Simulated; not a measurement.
# Convergence series on SiO2 (P3_121, 9 atoms in the cell)

```
CELL_PARAMETERS angstrom
      4.90268     0.00000     0.00000
     -2.45134     4.24585     0.00000
      0.00000     0.00000     5.41772
ATOMIC_POSITIONS crystal
  Si 0.53109 0.53109 0.00000
  Si 0.46891 0.00000 0.33333
  Si 0.00000 0.46891 0.66667
  O  0.26922 0.41339 0.78489
  O  0.58661 0.85583 0.11822
  O  0.14417 0.73078 0.45156
  O  0.41339 0.26922 0.21511
  O  0.85583 0.58661 0.88178
  O  0.73078 0.14417 0.54844
```

Level of theory: HSE06, PAW files made with PBE (plane waves).

The starting cell comes from a database of computed structures (which also holds hypothetical and non-ambient phases and stackings), without a prior relaxation at this level. Its lattice was rescaled by a random factor within 2.5 % of one. The program's pressure includes its estimate of the finite-basis (Pulay) stress.

Held fixed: basis.ecutwfc = 420 eV; hamiltonian.xc = hse06; hamiltonian.pseudopotentials = {kind: paw} (the program's default PAW files); scf.occupations.method = fixed.

ΔF is the free energy per atom less that of the last row (6 6 5).

The series runs over kpoints.mp_grid.grid = 3 3 3; 4 4 3; 4 4 4; 6 6 5.

**Question.** From which setting on does the gap on the mesh stay within 0.01 eV of the last one?

**Answer.** Only the last setting itself: the one before it still differs by 0.027 eV, so the series does not show convergence to this tolerance.

```csv
kpoints.mp_grid.grid,ΔF (meV/atom),pressure (GPa),largest force (eV/Å),gap on the mesh (eV),k-points,iterations
3 3 3,-0.01,1.76,0.035,7.843,7,14
4 4 3,-0.02,1.76,0.035,7.869,9,16
4 4 4,0.00,1.76,0.035,7.869,13,16
6 6 5,0.00,1.76,0.035,7.843,27,16
```

Gaps are taken between levels on the mesh.

Keys are those of the program.
